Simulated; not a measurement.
BeSe, response to strain

Base system: BeSe in the zinc blende structure (space group F-43m, No. 216; a = 5.129 Å). Axes: x, y, z lie along the cube axes.

Strains are applied to the cell and any free atomic positions relax.

All numbers come from DFT with PBEsol, PAW potentials and a 420 eV plane-wave cutoff, no spin-orbit coupling.

Candidates:
(a) uniaxial strain ε_zz = +2.00 %
(b) uniaxial strain ε_zz = −2.50 %
(c) uniaxial strain ε_zz = −3.00 %
(d) uniaxial strain ε_zz = +1.50 %
(e) uniaxial strain ε_zz = +1.00 %

Notes on the quantities. energy relative to the base: free energy F.

Q: Order them by energy relative to the base, highest first.

A: (c) uniaxial strain ε_zz = −3.00 % (+6.3 meV/atom), (b) uniaxial strain ε_zz = −2.50 % (+4.4 meV/atom), (a) uniaxial strain ε_zz = +2.00 % (+2.7 meV/atom), (d) uniaxial strain ε_zz = +1.50 % (+1.5 meV/atom), (e) uniaxial strain ε_zz = +1.00 % (+0.7 meV/atom)

No phonon test of stability was made.
